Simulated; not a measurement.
**Migration barriers: B vacancy in ZrB2 (P6/mmm), neutral cell**

System: B vacancy in ZrB2 (P6/mmm) (neutral cell). Computed with PBE, PAW (plane waves to 420 eV).

81-site cell at the relaxed PBE lattice, a 2×2×2 k-point mesh shifted by half a step along c, smearing 0.10 eV, spin-restricted, no finite-size correction. No zero-point or tunnelling terms. Forms of the defect that were not tried may lie lower.

Barriers: single points on a 3×3×3 k-point mesh shifted by half a step along c at the bands' geometries.

| Route | Start site over the lowest site run (eV) | Hop (Å) | Forward barrier (eV) | Backward barrier (eV) | Neighbours at the start | Neighbours at the saddle | Saddle order | Forward, on the band's own sampling (eV) |
|---|---|---|---|---|---|---|---|---|
| a nearby B atom hops onto the vacant site | 0.00 | 2.05 | 1.93 | 1.93 | 2 B at 1.78 Å | 2 B at 2.45, 2 B at 2.47; 4 Zr at 2.41 Å | not checked, on a symmetry element | 1.92 |

Paths come from CI-NEB runs.  A band can be held on a symmetry element, so unchecked saddle points there may be too high.

The whole set of runs took very roughly 1.6 core-hours.
